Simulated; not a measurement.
Band offset of AlN/B0.25Al0.75N (10-10) on AlN by the potential line-up, from a (10-10) superlattice of 4 layers of AlN and 6 of B0.25Al0.75N (both in the wurtzite type), in-plane lattice that of AlN; the cell holds Al34N40B6 (the alloy is one fixed pattern in a 16-atom cell, repeated, and so ordered). Offsets are the edge of B0.25Al0.75N less that of AlN.

Values marked by level come from PBE (plane waves to 420 eV, PAW); HSE06 (plane waves to 420 eV, PAW). Geometries and values that name no level are of the first. Scalar-relativistic, without spin–orbit coupling; PBE gaps are too small against experiment. Its k-point mesh 4×5×1, Fermi–Dirac width 0.01 eV. HSE06 ran on meshes of its own (6×4×4, 3×4×4); its edges and gaps are taken over the mesh and over extra points off it, mostly where PBE has its edges.

```csv
quantity (eV),AlN,B0.25Al0.75N
valence edge over the bulk's mean potential (HSE06),2.729,3.441
conduction edge over the same (HSE06),8.110,8.553
```

In the superlattice the mean electrostatic potential energy in B0.25Al0.75N lies -0.270 eV against that in AlN (PBE).

### Question
Work out the offsets.

### Answer
Valence: 3.441 − (2.729) + (-0.270) = +0.442 eV. Conduction: 8.553 − (8.110) + (-0.270) = +0.173 eV.
